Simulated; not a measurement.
## Effect of biaxial strain +2.50 %, plane normal [111], relaxed out of plane on MgS

The parent structure is MgS in the rock salt structure (space group Fm-3m, No. 225; a = 5.230 Å). Axes: x, y, z lie along the cube axes.

The change: tensile biaxial strain of 2.50 % in the plane normal to [111], as in epitaxy on a mismatched substrate; the out-of-plane cell vector and the atoms relax.

All numbers come from PBE, PAW, 420 eV (no spin-orbit coupling). Γ-centred 11×11×11 mesh, Fermi–Dirac width 0.05 eV.

```json
[
 {"quantity": "volume per atom", "base": "17.88 Å³", "changed": "18.54 Å³", "shift": "+0.66 Å³"},
 {"quantity": "space group", "base": "Fm-3m (No. 225)", "changed": "R-3m (No. 166)", "shift": "–"},
 {"quantity": "shortest interatomic distance", "base": "2.615 Å", "changed": "2.648 Å", "shift": "+0.033 Å"},
 {"quantity": "energy relative to the base (free energy F)", "base": "0 meV/atom", "changed": "+11 meV/atom", "shift": "+11 meV/atom"},
 {"quantity": "band gap", "base": "2.76 eV", "changed": "2.45 eV", "shift": "-0.31 eV"},
 {"quantity": "gap character", "base": "–", "changed": "indirect, Γ → F", "shift": "–"},
 {"quantity": "smallest direct gap", "base": "3.60 eV", "changed": "3.09 eV", "shift": "-0.51 eV"},
 {"quantity": "valence-band top at Γ (three highest levels, from the VBM)", "base": "0.00, 0.00, 0.00 eV", "changed": "0.00, -0.31, -0.31 eV", "shift": "–"},
 {"quantity": "out-of-plane strain", "base": "–", "changed": "-1.30 %", "shift": "–"},
 {"quantity": "ratio −ε⊥/ε∥", "base": "–", "changed": "0.52", "shift": "–"}
]
```

Final structure (turned so that z lies along the plane normal):

```xyz
2
Lattice="3.7904 0.0000 0.0000 1.8952 3.2826 0.0000 1.8952 -1.0942 2.9802" Properties=species:S:1:pos:R:3 pbc="T T T"
Mg     0.0000     0.0000     0.0000
S      1.8952     1.0942     1.4901
```

No phonon test of stability was made. k-point labels follow each cell's own Brillouin zone.
